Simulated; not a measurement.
Band gap of WCl6 (R-3, No. 148) at several levels of theory

No measured value is used here.

```json
[
 {"level (code)": "LDA", "value (eV)": "1.36", "cell (Å³/atom)": "22.68"},
 {"level (code)": "PBEsol", "value (eV)": "1.70", "cell (Å³/atom)": "27.13"},
 {"level (code)": "r²SCAN", "value (eV)": "1.93", "cell (Å³/atom)": "27.61"},
 {"level (code)": "r²SCAN-D4", "value (eV)": "1.89", "cell (Å³/atom)": "26.00"},
 {"level (code)": "r²SCAN+rVV10", "value (eV)": "1.85", "cell (Å³/atom)": "25.15"}
]
```

Computed values are for a static lattice. Levels without +SOC have no spin–orbit coupling; where heavier elements are present it shifts gaps, mostly down, and can invert bands.  LDA, PBEsol, r²SCAN, r²SCAN-D4, r²SCAN+rVV10: the gap is read on the k mesh or supercell of the run alone and can be too large. Each level is taken at its own relaxed cell. The program's density-functional and Hartree–Fock values are scalar-relativistic unless marked +SOC, with PAW data made under PBE.

The program is a quantum-chemistry and plane-wave code.
